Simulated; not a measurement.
Relaxation of the outer planes of the (111) surface of bcc Rb in its 1x1 cell, outermost plane spacing 1.64 Å in the ideal cut.

Method: PBE (plane waves to 420 eV, PAW).

Set-up: 7 atoms, 9.8 Å thick at the start (thin, with no bulk-like middle after relaxation: the spacings below are this slab's own and may differ on a thicker one); mesh 6x6x1; 0.1 eV smearing; dipole correction on; all atoms relaxed; symmetry of the start imposed; no spin, no spin-orbit, no U.

```json
[
 {"plane": "1", "atoms": "Rb", "bulk spacing to the next (Å)": "1.637", "relaxed spacing (Å)": "1.752", "change (%)": "7.0", "rumpling (Å)": "0.00"},
 {"plane": "2", "atoms": "Rb", "bulk spacing to the next (Å)": "1.637", "relaxed spacing (Å)": "1.095", "change (%)": "-33.1", "rumpling (Å)": "0.00"}
]
```
